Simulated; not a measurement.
**Defect calculation: Ni interstitial in metastable tetragonal ZrO2**

Method: PBE, PAW (plane waves to 420 eV). The supercell holds 96 host sites (2×2×2 repeats of the unit cell), with a 2×2×2 shifted k-point sampling for the final energies. Site at the start: void with 4O nearest. Charged cells carry a point-charge image correction with potential alignment at far atoms. Dielectric constants: PBE linear response of the host. Finite-size and sampling errors can reach tenths of an eV here.  Spin–orbit coupling is left out, and no Hubbard U is applied to the open shells. Each state is the lowest found from its start.

Formation energies E_f are given with the Fermi level at the valence-band maximum. Chemical conditions: O-rich (Δμ(Ni) = -0.99 eV, bounded by NiO (Fm-3m); only phases computed here count, gases as isolated molecules at 0 K); Zr-rich (Δμ(Ni) = -1.01 eV, bounded by Zr2Ni (I4/mcm); only phases computed here count, gases as isolated molecules at 0 K). Reference phases: Ni: fcc Ni, ferromagnetic.

The name describes the start; the neighbours show where the added atom ended. Their lists are cut at differing distances: in every state, the nearest Zr lies about 2.5 to 2.6 Å away, listed or not.

```tsv
charge	moment (μB)	largest move off a lattice site (Å)	neighbours of the added atom at the end (Å)	image correction with alignment (eV)	E_f, O-rich (eV)	E_f, Zr-rich (eV)	above the lowest spin state (eV)
+2	2.0	0.55	O 2.01, O 2.02, O 2.02, O 2.03, O 2.04, O 2.05, Zr 2.57	0.35	-0.48	-0.45	0.00
+2	not spin-polarised	0.70	O 1.86, O 1.86, O 1.88, O 1.89	0.33	-0.26	-0.24	0.21
+1	1.0	0.50	O 1.98, O 2.01, O 2.01, O 2.01, O 2.32, O 2.43, Zr 2.52	0.18	1.91	1.94	0.00
0	not spin-polarised	0.55	O 1.93, O 1.95, O 1.99, O 2.24	0.00	4.83	4.86	0.00
−1†	1.0	0.50	O 1.96, O 2.00, O 2.06	-0.20	–	–	0.00
```

† Not settled in this cell, so no level is given: charge −1: carriers not clearly localised.

Transition levels above the valence-band maximum: ε(+2/+1) = 2.39 eV; ε(+1/0) = 2.92 eV. With a charge missing or unsettled, these needn't be thermodynamic levels.

Flagged in the runs: a doubtful potential alignment, a host whose relaxation on this sampling wasn't shown to rest, a strain field that reaches the edge of the cell.
